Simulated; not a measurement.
A calculation on CsCl-type AuZn (cubic form, which distorts at low temperature) returned lattice constant a 3.136 Å, bulk modulus 142 GPa, cohesive energy 2.85 eV/atom.

For reference: bulk modulus 131 GPa (measured, temperature not stated, no zero-point or thermal correction; as tabulated in Nepal et al. (2020), arXiv:2007.11150).

### Question
Which level of theory produced these numbers?
(A) PBE
(B) r²SCAN-D4
(C) Hartree–Fock
(D) LDA

### Answer
B, r²SCAN-D4

The others give: PBE 3.186 Å, 117 GPa, 2.29 eV/atom; Hartree–Fock 3.299 Å, 80.6 GPa, 0.77 eV/atom; LDA 3.096 Å, 159 GPa, 3.33 eV/atom.

Unless a cell is named, each level is at its own relaxed cell (Hartree–Fock 17.95, LDA 14.83, PBE 16.18, r²SCAN-D4 15.42 Å³/atom).

Caveats: symmetry holds this phase in the static calculation, where it need not be a minimum (PBE, Hartree–Fock, LDA, r²SCAN-D4); Hartree–Fock, which leaves out electron correlation, gives a cell over a tenth larger than the published one. The program's density-functional and Hartree–Fock values are scalar-relativistic unless marked +SOC, with PAW data made under PBE.
